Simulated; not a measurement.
Here is the system:

Host crystal: rock-salt TaC, a metal or without a clear band gap (PBE).

End structure of Zr on the 1x1 (100) surface of rock-salt TaC (cut with top plane C + Ta), one in a 2x2 cell, started at the site 'hollow C-C-Ta-Ta':

```xyz
33
Lattice="6.3295 0.0000 0.0000 0.0000 6.3295 0.0000 0.0000 0.0000 26.0000" Properties=species:S:1:pos:R:3 pbc="T T T"
C      0.0000     0.0000     9.5911
C      0.0000     3.1647     9.5911
C      3.1647     0.0000     9.5911
C      3.1647     3.1647     9.5911
Ta     1.5824     1.5824     9.7813
Ta     1.5824     4.7471     9.7813
Ta     4.7471     1.5824     9.7813
Ta     4.7471     4.7471     9.7813
C      1.5824     1.5824    11.8334
C      1.5824     4.7471    11.8334
C      4.7471     1.5824    11.8334
C      4.7471     4.7471    11.8334
Ta     0.0000     0.0000    11.9516
Ta     0.0000     3.1647    11.9516
Ta     3.1647     0.0000    11.9516
Ta     3.1647     3.1647    11.9516
C      0.0000     0.0093    14.2003
C      0.0000     3.1555    14.2003
C      3.1647    -0.0131    14.1130
C      3.1647     3.1778    14.1130
Ta     1.6043     1.5824    14.1240
Ta     1.5643     4.7471    14.0257
Ta     4.7251     1.5824    14.1240
Ta     4.7651     4.7471    14.0257
C      1.6419     1.5824    16.5583
C      1.5609     4.7471    16.3945
C      4.6875     1.5824    16.5583
C      4.7685     4.7471    16.3945
Ta     0.0000    -0.0123    16.2631
Ta     0.0000     3.1771    16.2631
Ta     3.1647    -0.1116    16.2056
Ta     3.1647     3.2764    16.2056
Zr     3.1647     1.5824    18.2945
```

Slab: 33 atoms, 6.8 Å thick at the start under the adsorbate (thin: gaps and levels are the slab's own); k 5x5x1, smearing 0.1 eV, dipole-corrected; 16 atoms held, the rest relaxed; held to the start's symmetry, so lower structures may exist; spin-polarised, no spin-orbit, no U, no dispersion correction. The starting moment vanished. At the end it is bonded to 2 C + 2 Ta. In PBE it is, or lies within 0.03 eV of, the lowest of the starts that converged.

A negative adsorption energy means that the adsorbate is more stable on the surface than in its reference.

### Question
What adsorption energy against an atom of hcp Zr does the program with PBE give?

### Answer
2.07 eV

### Question
Estimate the work function of the top face that PBE returns for this input.

### Answer
2.64 eV

### Question
What change of the work function does PBE give?

### Answer
-0.86 eV

### Question
What change of the step from the bottom to the top vacuum level, against the clean slab does PBE give?

### Answer
-0.94 eV
